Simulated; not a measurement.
# ScCl3 (R-3, No. 148)

The numbers are results of PBEsol (plane waves, PAW), not measurements.

Run with plane-wave cutoff 500 eV, 8×8×8 k mesh, gaussian smearing 0.02 eV, scalar-relativistic PAW data made under PBE.

Cell: relaxed at this level.

```
Property                                             Result
------------------------------  ---------------------------
equilibrium volume per atom                   27.58 Å³/atom
equilibrium lattice constant a                      6.361 Å
c axis length                                      18.892 Å
band gap                        3.88 eV (on the SCF k mesh)
```

Note: the cell comes from a level without a dispersion term, which matters for the spacing of layers, chains or molecules; the volume lies 6 % above that of the published cell; the cell has widely spaced layers and the level no dispersion term, so their spacing and the moduli can rest on weak binding.

Static lattice: no zero-point or thermal effects.

The program is a code for electronic structure.
